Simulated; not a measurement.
# InAgTe2, response to strain

Take InAgTe2 in the chalcopyrite structure (space group I-42d, No. 122) as the base.

```yaml
crystal:
  lattice:
    - [-3.28439, 3.28439, 6.50155]
    - [3.28439, -3.28439, 6.50155]
    - [3.28439, 3.28439, -6.50155]
  atoms:
    - { symbol: Ag, position: [0.75000, 0.25000, 0.50000] }
    - { symbol: Ag, position: [0.00000, 0.00000, 0.00000] }
    - { symbol: In, position: [0.25000, 0.75000, 0.50000] }
    - { symbol: In, position: [0.50000, 0.50000, 0.00000] }
    - { symbol: Te, position: [0.11941, 0.12500, 0.49441] }
    - { symbol: Te, position: [0.63059, 0.62500, 0.50559] }
    - { symbol: Te, position: [0.37500, 0.88059, 0.00559] }
    - { symbol: Te, position: [0.87500, 0.36941, 0.99441] }
```

Cartesian axes are those of the cell as printed.

Strains are applied to the cell and any free atomic positions relax; under biaxial strain the out-of-plane vector relaxes too.

All numbers come from PBE (PAW; 420 eV plane waves; scalar-relativistic without spin-orbit coupling).

Notes on the quantities. energy relative to the base: free energy F; band gap: uncertain: the Fermi level lies in a band; the base alone.

```tsv
case	energy relative to the base	volume per atom	band gap
base	0 meV/atom	35.07 Å³	0.05 eV
biaxial strain −3.82 %, plane normal [001], relaxed out of plane	+13 meV/atom	34.05 Å³	zero
biaxial strain +0.84 %, plane normal [001], relaxed out of plane	+0.6 meV/atom	35.26 Å³	zero
biaxial strain +2.41 %, plane normal [001], relaxed out of plane	?	?	zero
uniaxial strain ε_xx = −5.02 %	+14 meV/atom	33.31 Å³	0.11 eV
uniaxial strain ε_xx = +1.55 %	+1.3 meV/atom	35.61 Å³	zero
uniaxial strain ε_yy = −5.48 %	+16 meV/atom	33.15 Å³	0.11 eV
uniaxial strain ε_yy = +0.78 %	+0.3 meV/atom	35.34 Å³	zero
uniaxial strain ε_zz = +0.46 %	+0.1 meV/atom	35.23 Å³	zero
tensor shear ε_xy = +2.18 %	+3.9 meV/atom	35.05 Å³	0.10 eV
```

Q: Complete the table.

A: 
- biaxial strain +2.41 %, plane normal [001], relaxed out of plane, energy relative to the base: +4.5 meV/atom
- biaxial strain +2.41 %, plane normal [001], relaxed out of plane, volume per atom: 35.59 Å³

The mesh was chosen for an insulator and is coarse for the gapless case. With Te present, leaving out spin-orbit coupling can change the band edges. Stability against distortions was not tested. All final runs are without spin polarisation. Gaps under 0.05 eV, about the width of the smearing, are given as zero. A zero or small gap of InAgTe2 can be the functional's error rather than a property of the material.
